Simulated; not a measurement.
Take AlAs in the zinc blende structure (space group F-43m, No. 216; a = 5.674 Å) as the base. Axes: x, y, z lie along the cube axes.

Now apply this change: uniaxial stress, 0.5 GPa compression along z, with the cell and atoms free to relax against it.

Levels (PAW, earlier PAW set): PBEsol (420 eV, no spin-orbit coupling); r2SCAN (500 eV, no SOC); HSE06 (420 eV, no SOC); PBEsol+SOC (420 eV, with spin-orbit coupling); HSE06+SOC (420 eV, noncollinear with spin-orbit coupling).

One geometry, relaxed with PBEsol, under each level:

The valence-band top lists the three highest levels at Γ (Kramers pairs under SOC), from the VBM.

```tsv
level	band gap	lowest conduction level above the VBM at special points	valence-band top at Γ	electron mass	hole mass	pressure
PBEsol	1.28 eV	M 1.28 eV; X 1.33 eV; Γ 1.90 eV; N 2.03 eV	0.00, -0.05, -0.05 eV	0.82 mₑ along k, 0.24 mₑ across (at M)	0.11 mₑ along z, 0.47 mₑ across (at Γ)	0.17 GPa
r2SCAN	1.74 eV	M 1.74 eV; X 1.79 eV; Γ 2.63 eV; N 2.60 eV	–	0.82 mₑ along k, 0.24 mₑ across (at M)	0.14 mₑ along z, 0.47 mₑ across (at Γ)	0.26 GPa
HSE06	[?]	[?]	–	–	–	–
PBEsol+SOC	1.20 eV	M 1.20 eV; X 1.24 eV; Γ 1.81 eV; N 1.95 eV	0.00, -0.03, -0.32 eV	0.82 mₑ along k, 0.24 mₑ across (at M)	0.14 mₑ along z, 0.32 mₑ across (at Γ)	0.16 GPa
HSE06+SOC	1.93 eV	M 1.93 eV; X 1.98 eV; Γ 2.79 eV	0.00, -0.03, -0.34 eV	–	–	–
```

Task: Give the withheld HSE06 results.

Result: 
- HSE06, band gap: 2.02 eV
- HSE06, lowest conduction level above the VBM at special points: M 2.02 eV; X 2.07 eV; Γ 2.88 eV

Single points use the geometry relaxed with PBEsol. Their cutoffs differ, which shifts pressures a little. HSE06 gaps are upper bounds (no full band path). The spin-orbit shifts are approximate. Load acts through the strain it causes; cell and atoms are relaxed under it. Effective masses come from finite differences of ±0.01 Å⁻¹. Along k means along the line from Γ to the band edge. Stability under load was not tested beyond the relaxation. k-point labels follow each cell's own Brillouin zone.
